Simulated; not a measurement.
**Band edges of zincblende BP (F-43m) under biaxial stress in the (001) plane**

Cell and atoms are relaxed with PBEsol to each stress (compression positive); bands and masses by PBEsol with spin-orbit coupling, rigid bands (plane waves, PAW). Strains are changes of length against the unloaded cell.

```xyz
2
Lattice="0.0000 2.2601 2.2601 2.2601 0.0000 2.2601 2.2601 2.2601 0.0000" Properties=species:S:1:pos:R:3 pbc="T T T"
B      0.0000     0.0000     0.0000
P      1.1301     1.1301     1.1301
```

| stress (GPa) | strain [001] (%) | strain [100] (%) | gap (eV) | mₑ* [001] | mₑ* [100] | mₕ* [001] | mₕ* [100] |
|---|---|---|---|---|---|---|---|
| -2.00 | -0.25 | 0.52 | 1.006 | 1.13 | 0.24 | 0.46 | 0.40 |
| -1.00 | -0.12 | 0.26 | 1.056 | 0.65 | 0.26 | 0.43 | 0.42 |
| 0 | 0 | 0 | 1.102 | 0.33 | 0.33 | 0.42 | 0.42 |
| 1.00 | 0.12 | -0.25 | 1.069 | 0.25 | 0.39 | 0.41 | 0.43 |
| 2.00 | 0.23 | -0.51 | 1.034 | 0.24 | 0.40 | 0.37 | 0.43 |

[001] is the normal of the loaded plane; [010] strains as [100]. Masses are conductivity masses at 300 K in electron masses.

Question: From the two loads next to zero, find the biaxial modulus and the ratio of out-of-plane to in-plane strain.

Answer: Between -1.00 and 1.00 GPa the strain along [100] changes by -0.51 % and that along [001] by 0.24 %. The modulus is 2.00/0.0051 = 390 GPa and the ratio of the strains -0.47 (PBEsol, atoms relaxed). For a cubic (001) plane the ratio is −2C₁₂/C₁₁ and the modulus C₁₁ + C₁₂ − 2C₁₂²/C₁₁, which gives C₁₁ ≈ 350 GPa and C₁₂ ≈ 82 GPa.

Question: How fast does the gap move on either side of zero load?

Answer: Under tension, (1.056 − 1.102) eV over -1.00 GPa = 46 meV/GPa, or about -18 eV per unit strain; under compression, (1.034 − 1.102) eV over 2.00 GPa = -34 meV/GPa, or about 13 eV per unit strain. The two slopes part by 80 meV/GPa; gaps are resolved to about 0.01 eV, which allows 15 meV/GPa, so they differ, even in sign: the gap has a turning point near zero load.

Question: Take the carrier density and the relaxation time as fixed, so that ρ ∝ m*. What gauge factor (Δρ/ρ)/ε follows for current along [100] at the loads next to zero?

Answer: electrons at -1.00 GPa: (0.26/0.33 − 1)/0.0026 ≈ -82; electrons at 1.00 GPa: (0.39/0.33 − 1)/-0.0025 ≈ -73. These are means over a finite load; the small-strain gauge factor differs, most where the load has already emptied the upper valleys or bands. Carriers and loads whose mass moves by under 12 % aren't resolved and aren't listed. The change of shape, which adds a term of order 1 to 2, and that of the scattering between valleys or bands are left out.

Masses are those of dilute carriers in rigid bands with one relaxation time, without polarons. Third decimals of gaps are kept for the arithmetic. Every relaxation keeps the zincblende phase (space group I-4m2 under this load), so a transition, a distortion that breaks the symmetry or fracture can't show.
